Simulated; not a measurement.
**Hypothetical CsCl type NbAs, thickness series**

Take NbAs in the CsCl type structure (space group Pm-3m, No. 221; a = 3.180 Å; a hypothetical phase, not in the database extracts checked) as the base. Axes: x, y, z lie along the cube axes.

Free-standing slabs (2 atom(s) a layer) normal to [110] with 15 Å of vacuum; in-plane cell held at bulk.

Calculations: PBEsol (PAW, no SOC).

Notes on the quantities. excess energy per area of both faces: slab less bulk energy over the cell's area: twice a surface energy; uncertain by up to 0.2 J/m²; layer's space group: with vacuum.

```csv
change,excess energy per area of both faces,thickness between the outermost nuclei,layer's space group
1 layer,–,–,Pmmm (No. 47)
2 layers,1.86 J/m²,2.50 Å,Pmma (No. 51)
3 layers,2.7 J/m²,4.66 Å,Pmmm (No. 47)
4 layers,2.3 J/m²,6.97 Å,Pmma (No. 51)
5 layers,2.5 J/m²,9.21 Å,Pmmm (No. 47)
6 layers,2.4 J/m²,11.50 Å,Pmma (No. 51)
7 layers,2.5 J/m²,13.73 Å,Pmmm (No. 47)
```

The excess energy carries the mismatch between the slab's and the bulk's meshes. No phonon test of stability was made. The final runs are not spin-polarised.
